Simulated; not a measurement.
Convergence test for FeAg₂SnS₄ (I-4, 8 atoms in the cell)

```xyz
8
Lattice="-2.8293 2.8293 5.6674 2.8293 -2.8293 5.6674 2.8293 2.8293 -5.6674" Properties=species:S:1:pos:R:3 pbc="T T T"
Ag     0.0000     0.0000     0.0000
Ag     0.0000     2.8293     2.8337
Fe     2.8293     0.0000     2.8337
Sn     0.0000     0.0000     5.6674
S      1.4486     1.4542     4.2165
S      1.3807     1.3750    -1.4509
S      1.4542    -1.4486     7.1183
S      1.3750     4.2779     1.4509
```
Moments meant for the start (each program seeds them in its own way; μB, in the order of the atoms Ag Ag Fe Sn S S S S): 0.0 0.0 4.0 0.0 0.0 0.0 0.0 0.0.

Method of the run: PBE (plane waves, PAW).

The starting cell was generated: these elements placed on a structure prototype, without a prior relaxation; it need not be a known phase or ordering of this composition. With one magnetic atom in the cell only a parallel order is possible. In the base run, forces exceed 1 eV/Å. The program's pressure includes its estimate of the finite-basis (Pulay) stress.

Held fixed: kpoints.mp_grid.shift = 0.5 0.5 0.5; hamiltonian.xc = pbe; hamiltonian.pseudopotentials = {kind: paw} (the program's default PAW files); magnetization.spin_polarized = true; scf.occupations.method = gaussian; scf.occupations.width = 0.1 eV.

ΔF is the free energy per atom less that of the last row (9 9 9).

| kpoints.mp_grid.grid | ΔF (meV/atom) | pressure (GPa) | largest force (eV/Å) | size of the net moment (μB/atom) | k-points | iterations |
|---|---|---|---|---|---|---|
| 1 1 1 | 92.0 | 3.10 | 1.782 | 0.50 | 1 | 13 |
| 2 2 2 | 0.61 | 1.80 | 1.520 | 0.50 | 3 | 15 |
| 3 3 3 | -0.09 | 1.75 | 1.516 | 0.50 | 6 | 15 |
| 4 4 4 | -0.11 | 1.72 | 1.517 | 0.50 | 12 | 15 |
| 5 5 5 | -0.03 | 1.72 | 1.516 | 0.50 | 21 | 15 |
| 6 6 6 | -0.03 | 1.72 | 1.516 | 0.50 | 35 | 16 |
| 7 7 7 | 0.00 | 1.72 | 1.516 | 0.50 | 52 | 15 |
| 8 8 8 | 0.00 | 1.72 | 1.516 | 0.50 | 76 | 15 |
| 9 9 9 | 0.00 | 1.72 | 1.516 | 0.50 | 105 | 15 |

Pressure within 0.5 GPa of the last row: from kpoints.mp_grid.grid = 2 2 2 on; the one before it is off by 1.4 GPa. The value it settles on is 1.7 GPa at this level of theory and with the other settings as held.

Largest force within 0.005 eV/Å of the last row: from kpoints.mp_grid.grid = 2 2 2 on; the one before it is off by 0.27 eV/Å. The value it settles on is 1.516 eV/Å at this level of theory and with the other settings as held.

Keys are those of the program.
